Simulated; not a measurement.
By PBEsol, the system below comes out a metal.

Here is the system:

```yaml
crystal:
  lattice:
    - [2.74613, 0.00000, 0.00000]
    - [-1.37307, 2.37822, 0.00000]
    - [0.00000, 0.00000, 4.32631]
  atoms:
    - { symbol: Os, position: [0.33333, 0.66667, 0.25000] }
    - { symbol: Os, position: [0.66667, 0.33333, 0.75000] }
```

Space group of this cell: P6_3/mmc, hcp (Mg type). The cell is taken as given; by PBEsol its mean pressure is -6.9 GPa.

Method: PBEsol (plane waves, PAW).

The current runs along the normal of the first two printed vectors; no spin-orbit coupling. Scaled by the factor s: all lengths (ions clamped). Meshes 24×24×14 and 42×42 across the current in all rows.

| s | mean pressure (GPa) | ballistic conductance per area (both spins) (× 10¹⁵ S/m²) |
|---|---|---|
| 0.98 | 21.1 | 1.54 |
| 1.00 | -6.9 | 1.46 |
| 1.02 | -27.4 | ? |

Problem. Take the slope of the ballistic conductance per area (both spins) against ln s from the two given rows, extrapolate to s = 1.02, and say what the run there gives.

Solution. Slope = (1.54 − 1.46) / ln 0.98 = -3.96 × 10¹⁵ S/m². The line gives 1.46 + (-3.96) × ln 1.02 = 1.38 × 10¹⁵ S/m². The run gives 1.40 × 10¹⁵ S/m², close to the line: the conductance keeps falling as the cell expands. The small gap between run and line is too near the rounding of the table to be read as a curvature.
